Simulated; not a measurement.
Functionals compared on the (10-1) surface of monoclinic HfO2 in its 1x1 cell (cut with top plane O, bottom plane O), outermost plane spacing 0.61 Å in the ideal cut, in the program (plane waves, PAW). The structure was relaxed with PBE; the other rows are single points on it, each with its references at the same level. Cutoff 420 eV (500 eV for r2SCAN). Ionisation potential less electron affinity is the bulk band gap; PBE's edges come from a band calculation, the others move with the bulk's levels on the slab's mesh. HSE06 used the coarser mesh 3x3x1.

Set-up: 36 atoms, Hf12O24, 11.8 Å thick at the start; mesh 5x4x1; 0.025 eV smearing; dipole correction on; all atoms relaxed; start symmetry kept, larger cells not searched; no spin, no spin-orbit, no U. These notes are the PBE run's.

A dash marks a value that is undefined for that row or was read on another mesh.

```csv
functional,surface energy (J/m²),ionisation potential (eV),electron affinity (eV),rough cost of the single point
PBE,1.32,6.67,2.63,–
LDA,___,___,___,roughly 8 core-minutes
PBEsol,1.51,6.72,2.79,very roughly 8 core-minutes
RPBE,1.11,6.53,2.40,very roughly 9 core-minutes
r2SCAN,1.62,6.98,2.44,very roughly 15 core-minutes
HSE06,1.49,–,–,–
```

**Question.** Some entries are withheld; supply them.

**Answer.** 
- LDA, surface energy (J/m²): 1.72
- LDA, ionisation potential (eV): 7.03
- LDA, electron affinity (eV): 3.18

The program is a first-principles code.
